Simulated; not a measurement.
Method: r2SCAN+rVV10 (plane waves to 500 eV, PAW, no spin-orbit coupling).

One of the cells below gave these results:

| Quantity | Result |
|---|---|
| Pressure (mean of the normal stresses, compression positive) | 6.6 kbar |
| Band gap | under 0.05 eV |

Cell A:

```xyz
4
Lattice="3.1872 0.0000 0.0000 1.5936 5.1594 0.0000 0.0000 0.0000 4.5619" Properties=species:S:1:pos:R:3 pbc="T T T"
P      1.5936     1.0541     2.6747
P      3.1872     4.1052     1.8872
P      3.1872     1.0541     4.1682
P      1.5936     4.1052     0.3937
```

Cell B:

```xyz
4
Lattice="3.2150 0.0000 0.0000 1.6075 5.2043 0.0000 0.0000 0.0000 4.5401" Properties=species:S:1:pos:R:3 pbc="T T T"
P      1.6075     1.0553     2.6608
P      3.2150     4.1490     1.8793
P      3.2150     1.0553     4.1493
P      1.6075     4.1490     0.3908
```

Cell C:

```xyz
4
Lattice="1.6511 -5.3454 0.0000 1.6511 5.3454 0.0000 0.0000 0.0000 4.3796" Properties=species:S:1:pos:R:3 pbc="T T T"
P      1.6511     1.0654     2.5498
P      1.6511    -1.0654     1.8298
P      1.6511    -4.2799     4.0195
P      1.6511     4.2799     0.3600
```

Problem. Which cell is it?

Solution. Cell C, which is P in the black-P type structure (space group Cmce, No. 64; layered, stacked along the Cartesian y axis) after the change uniaxial strain ε_zz = −1.95 %. The others: cell A has pressure 3.3 GPa and band gap zero; cell B has pressure 2.4 GPa and band gap zero.

The mesh was chosen for an insulator and is coarse for the gapless case. No phonon test of stability was made. The zero or small gap of P may open or grow at a better level of theory.

The program is a quantum-chemistry and plane-wave code.
